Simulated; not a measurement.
```
CELL_PARAMETERS angstrom
     -5.88664     5.89309     5.88664
      5.89231    -5.89309     5.89231
      5.88664     5.89309    -5.88664
ATOMIC_POSITIONS crystal
  Al 0.00605 0.25000 0.75287
  Al 0.99782 0.49206 0.49372
  In 0.99741 0.74968 0.25213
  Al 0.25166 0.00794 0.75576
  Al 0.00681 0.01233 0.00681
  Al 0.24419 0.25000 0.49914
  Al 0.24448 0.48767 0.24448
  In 0.49773 0.75032 0.75245
  In 0.25213 0.74968 0.99741
  In 0.50200 0.00394 0.50200
  Al 0.49914 0.25000 0.24419
  In 0.74805 0.49606 0.74805
  Al 0.49372 0.49206 0.99782
  In 0.75245 0.75032 0.49773
  Al 0.75576 0.00794 0.25166
  Al 0.75287 0.25000 0.00605
  As 0.24919 0.48759 0.00077
  As 0.23217 0.75000 0.73217
  As 0.24892 0.01457 0.51399
  As 0.50334 0.25000 0.00041
  As 0.25520 0.25000 0.25520
  As 0.48435 0.48543 0.74942
  As 0.48444 0.73378 0.48444
  As 0.76318 0.01241 0.01160
  As 0.51399 0.01457 0.24892
  As 0.76790 0.25000 0.76790
  As 0.74942 0.48543 0.48435
  As 0.00066 0.76622 0.00066
  As 0.73217 0.75000 0.23217
  As 0.01160 0.01241 0.76318
  As 0.00041 0.25000 0.50334
  As 0.00077 0.48759 0.24919
```

The mixing enthalpy is taken against the end members in the zinc blende type, relaxed in the same cell and mesh.

All values below come from PBE (plane waves to 420 eV, PAW). Spin–orbit coupling is left out; PBE gaps are too small against experiment. Its k-point mesh 3×3×3, Fermi–Dirac width 0.01 eV.

Give the composition and order of this alloy cell, and its volume, bond lengths, mixing enthalpy and gap.

A 32-atom cell of (Al,In)As started in the zinc blende structure, site fractions Al 0.625, In 0.375, short-range order -0.02 in the first shell of the mixed sites (0 is random, a negative value favours unlike neighbours), space group Fmm2 at the end, an ordered arrangement that its symmetry holds.
* **volume per atom**: 25.55 Å³
* **Al–As bonds**: 2.494 Å on average, from 2.471 to 2.528 (40)
* **As–In bonds**: 2.653 Å on average, from 2.636 to 2.677 (24)
* **mixing enthalpy per site of the mixed sublattice**: 23 meV
* **departure of the mean lattice parameter from Vegard's line**: -0.2 %
* **PBE gap over the mesh and listed points off it**: 0.77 eV
